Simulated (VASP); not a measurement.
## KF: stress against strain

KF (rock salt, Fm-3m, 18.732 Å³/atom and stress up to 0.06 GPa in the relaxed cell, cube axes along x, y and z) under an equal strain ε along x and y, with z held. PBEsol in VASP (plane waves, PAW), 600 eV, 10×10×10 Γ-centred mesh, Gaussian smearing 0.05 eV; ions are relaxed, or left where forces stay under 0.02 eV/Å, within the symmetry of each cell. Stress is positive for a compressed cell.

Here s stands for strain and y for stress xx.

| strain (%) | stress xx (GPa) |
|---|---|
| -1.50 | 1.39 |
| -1.00 | 0.87 |
| -0.50 | 0.39 |
| 0.00 | -0.06 |
| 0.50 | -0.47 |
| 1.00 | -0.85 |
| 1.50 | -1.21 |
| 3.00 | ? |

Question: Fit y against s with a straight line, and predict the withheld value at s = 3.00.

Answer: Means: s 0, y 0.009. About the means, the sum of products is -6.0500 and the sum of squares of s is 7.0000; the slope is their ratio. Least squares gives y = 0.009 - 0.8643·s. Residuals (row less fit): 0.085, -0.003, -0.051, -0.069, -0.047, 0.005, 0.077; standard error 0.067 (degrees of freedom: 5). The slope gives the elastic constants C11 + C12 = 86 ± 3 GPa (± standard error of the fit, which holds the terms cut off). At the withheld row, y = 0.009 - 0.8643 × 3.0 = -2.584 GPa. The calculation gives -2.11 GPa, 0.474 GPa above the prediction (13.5 % of the range of y in the table). The row lies outside the fitted rows, so this is an extrapolation. From the scatter of the fitted rows alone, a prediction at this place has a standard error of 0.105 GPa, so the miss is 4.5 times that.

A polynomial of degree 2 through the 12 other runs of the series gives -2.06 there, so most of the miss is curvature that the fit leaves out. Rows are the converged runs of the series near zero and its far end, less any whose ions stayed unrelaxed beside relaxed ones; series whose fitted rows scatter by over a few per cent of the range, as at a crossing or softening among them, aren't shown in this form. Most that stay on the fit to the last digits aren't either.
